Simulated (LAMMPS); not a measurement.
Pressure dependence of C (diamond structure) at 2400 K, from the crystal.

All values are model results, not measurements: classical MD, pair style meam, file SiC.meam; code LAMMPS.

```tsv
P (GPa)	state	volume	coordination number
0	crystal; no diffusion seen in 21 ps	6.113 ± 0.001 Å³/atom	4.00 (counted to 2.02 Å)
2	crystal; no diffusion seen in 21 ps	6.0782 ± 0.0008 Å³/atom	4.00 (counted to 2.06 Å)
5	crystal; no diffusion seen in 21 ps	6.0252 ± 0.0010 Å³/atom	4.00 (counted to 2.06 Å)
```

Caution: the potential MEAM SiC.meam is made for SiC, not for the elements.

Caution: in nature this polymorph isn't the stable one over the whole range of temperature at this pressure, and short runs keep a crystal in its starting form.

Caution: a run this short can hold a crystal over, or a liquid under, the potential's own melting point, which these runs don't give.

Estimate the isothermal bulk modulus at zero pressure. A parabola P(ln V) through the three points gives −dP/d ln V = 360 GPa at zero pressure.

States go by the mean squared displacement: a species diffuses where it passes 1.5 Å², still rises and gives D over 1e-6 cm²/s; a crystal has left its structure where atoms lie 0.35 Å off their sites on average or a cubic box changes its shape by 3 %, or the axial ratios of another lie 8 % off the starting cell's, which the potential's own relaxation can also do.

Uncertainties are statistical and leave out the potential's own error.
